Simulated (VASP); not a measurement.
**AgI: energy against strain**

AgI (wurtzite, P6_3mc, 36.129 Å³/atom and stress up to 0.20 GPa in the relaxed cell, c along z) under an equal strain ε along x and y, with z held. PBE in VASP (plane waves, PAW), 480 eV, 12×12×4 Γ-centred mesh, Gaussian smearing 0.05 eV; ions are relaxed, or left where forces stay under 0.02 eV/Å, within the symmetry of each cell. Against the start cell, which lies near the measured one, the relaxed cell differs by 5.5 % in volume and 1.7 % in c; the values below rest on it.

Here s stands for strain and y for E less E0.

| strain (%) | E less E0 (meV/atom) |
|---|---|
| -3.00 | ? |
| -2.00 | 7.00 |
| -1.50 | 4.19 |
| 0.00 | 0.00 |
| 0.50 | -0.05 |
| 2.00 | 3.58 |

Question: Fit y against s with a parabola, and predict the withheld value at s = -3.00.

Answer: Least squares gives y = 0.010 - 0.8438·s + 1.3169·s². Residuals (row less fit): 0.035, -0.049, -0.010, 0.033, -0.010; standard error 0.049 (degrees of freedom: 2). Twice the quadratic coefficient over the volume, 2 × 1.3169 meV × 10⁴ × 0.1602 / 36.129 Å³, is the elastic constants 2(C11 + C12) = 117 ± 1 GPa (± standard error of the fit, which holds the terms cut off). At the withheld row, y = 0.010 - 0.8438 × (-3.0) + 1.3169 × (-3.0)² = 14.394 meV/atom. The calculation gives 14.97 meV/atom, 0.576 meV/atom above the prediction (3.8 % of the range of y in the table). The row lies outside the fitted rows, so this is an extrapolation. From the scatter of the fitted rows alone, a prediction at this place has a standard error of 0.109 meV/atom, so the miss is 5.3 times that.

A polynomial of degree 3 through the 8 other runs of the series gives 14.95 there, so most of the miss is curvature that the fit leaves out. Spin-orbit coupling is left out, which can shift these values for the heavy elements here. Rows are the converged runs of the series near zero and its far end, less any whose ions stayed unrelaxed beside relaxed ones; series whose fitted rows scatter by over a few per cent of the range, as at a crossing or softening among them, aren't shown in this form. Most that stay on the fit to the last digits aren't either.
